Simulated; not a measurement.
**Response to strain in Be2C**

The reference is Be₂C (space group Fm-3m, No. 225; a = 4.311 Å). Axes: x, y, z lie along the cube axes.

Strains are applied to the cell and any free atomic positions relax.

All numbers come from DFT with PBEsol, PAW potentials and a 420 eV plane-wave cutoff, scalar-relativistic without spin-orbit coupling.

```json
[
 {"change": "base", "band gap": "1.08 eV", "smallest direct gap": "4.12 eV", "shortest interatomic distance": "1.867 Å"},
 {"change": "tensor shear ε_xy = +1.43 %", "band gap": "0.99 eV", "smallest direct gap": "3.76 eV", "shortest interatomic distance": "___"},
 {"change": "tensor shear ε_xy = +0.86 %", "band gap": "1.03 eV", "smallest direct gap": "3.90 eV", "shortest interatomic distance": "1.855 Å"},
 {"change": "tensor shear ε_xy = +1.71 %", "band gap": "0.97 eV", "smallest direct gap": "3.69 eV", "shortest interatomic distance": "1.844 Å"},
 {"change": "tensor shear ε_xy = +1.14 %", "band gap": "1.01 eV", "smallest direct gap": "3.83 eV", "shortest interatomic distance": "1.851 Å"},
 {"change": "tensor shear ε_xy = +0.29 %", "band gap": "1.07 eV", "smallest direct gap": "4.04 eV", "shortest interatomic distance": "1.863 Å"},
 {"change": "tensor shear ε_xy = +2.00 %", "band gap": "0.94 eV", "smallest direct gap": "3.62 eV", "shortest interatomic distance": "1.840 Å"},
 {"change": "tensor shear ε_xy = +0.57 %", "band gap": "___", "smallest direct gap": "___", "shortest interatomic distance": "___"}
]
```

### Question
Complete the table.

### Answer

- tensor shear ε_xy = +1.43 %, shortest interatomic distance: 1.847 Å
- tensor shear ε_xy = +0.57 %, band gap: 1.05 eV
- tensor shear ε_xy = +0.57 %, smallest direct gap: 3.97 eV
- tensor shear ε_xy = +0.57 %, shortest interatomic distance: 1.859 Å

No phonon test of stability was made.
